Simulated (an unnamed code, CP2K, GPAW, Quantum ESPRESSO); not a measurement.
## Code comparison for BaCd₂ (Imma, 6 atoms in the cell)

Self-consistent single point.

```
CELL_PARAMETERS angstrom
     -2.60045     4.11620     4.25148
      2.60045    -4.11620     4.25148
      2.60045     4.11620    -4.25148
ATOMIC_POSITIONS crystal
  Ba 0.70133 0.45133 0.25000
  Ba 0.29867 0.54867 0.75000
  Cd 0.72653 0.16407 0.56246
  Cd 0.27347 0.83593 0.43754
  Cd 0.10161 0.16407 0.93754
  Cd 0.89839 0.83593 0.06246
```

Shared settings, as the unnamed code writes them: kpoints.mp_grid.grid = 4 4 4; scf.occupations.method = fermi_dirac; scf.occupations.width = 0.0073 Ry. Potentials and cutoffs stand in the table.

```json
[
 {"code": "unnamed code", "model": "LDA (PW92), PAW files made with PBE", "pressure (GPa)": "-1.90", "largest force (eV/Å)": "0.045", "cutoff": "30.9 Ry"},
 {"code": "CP2K", "model": "LDA (Pade form), GPW, DZVP-MOLOPT-SR-GTH basis, GTH-PADE potentials (GTH_POTENTIALS)", "pressure (GPa)": "-1.16", "largest force (eV/Å)": "0.022", "cutoff": "grid 500 Ry"},
 {"code": "Quantum ESPRESSO", "model": "LDA (PZ), GBRV 1.5 ultrasoft (LDA) pseudopotentials", "pressure (GPa)": "-2.05", "largest force (eV/Å)": "0.036", "cutoff": "40 Ry"},
 {"code": "GPAW", "model": "LDA (Perdew-Wang 92), GPAW PAW datasets LDA (gpaw-data 1.0.1)", "pressure (GPa)": "-1.88", "largest force (eV/Å)": "0.035", "cutoff": "600 eV"}
]
```

Size of the force on each atom (eV/Å): Sizes of forces hide their directions.

```
code                Ba1    Ba2    Cd3    Cd4    Cd5    Cd6
----------------  -----  -----  -----  -----  -----  -----
unnamed           0.045  0.045  0.036  0.036  0.036  0.036
CP2K              0.022  0.022  0.022  0.022  0.022  0.022
Quantum ESPRESSO  0.036  0.036  0.034  0.034  0.034  0.034
GPAW              0.029  0.029  0.035  0.035  0.035  0.035
```

The spread over the programs that give each value: pressure within 0.89 GPa; largest force within 0.023 eV/Å.

CP2K uses small atom-centred bases, whose incompleteness enters pressures, forces and empty levels differently from a plane-wave cutoff. The unnamed code's pressure is given at a fixed set of plane waves, as the other plane-wave codes print theirs. The same LDA comes in different parametrisations, which differ slightly.

The starting cell comes from a database of computed structures (which also holds hypothetical and non-ambient phases and stackings), without a prior relaxation at this level. Its lattice was rescaled by a random factor within 2.5 % of one.

Left out of this page: Elk (not drawn, or without a comparable value).

Keys are those of the unnamed code.
